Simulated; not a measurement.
Start from ZnS in the zinc blende structure (space group F-43m, No. 216; a = 5.443 Å). Axes: x, y, z lie along the cube axes.

Calculations: PBE (PAW, no spin-orbit coupling), earlier PAW set.

Before the change:

```
Quantity                            Result
---------------------  -------------------
Band gap                           2.01 eV
Valence-band top at Γ  0.00, 0.00, 0.00 eV
Pressure                          0.01 GPa
```

The change: the cell is compressed by 0.35 % along x with no lateral relaxation, atoms relaxed at fixed cell.

### Question
What does the calculation give for the band gap after the change?

### Answer
The band gap stays essentially unchanged (2.01 eV against 2.02 eV).

### Question
Predict the new energy relative to the base.

### Answer
The energy stays essentially unchanged.

### Question
How does this affect the valence-band top at Γ?

### Answer
The valence-band top at Γ (three highest levels, from the VBM) goes from 0.00, 0.00, 0.00 eV to 0.00, -0.01, -0.01 eV.

### Question
How does this affect the pressure?

### Answer
The pressure (mean of the normal stresses, compression positive) increases by 0.245 GPa, from 0.01 GPa to 0.25 GPa.

The cells carry an imposed strain or load. Stability against distortions was not tested.
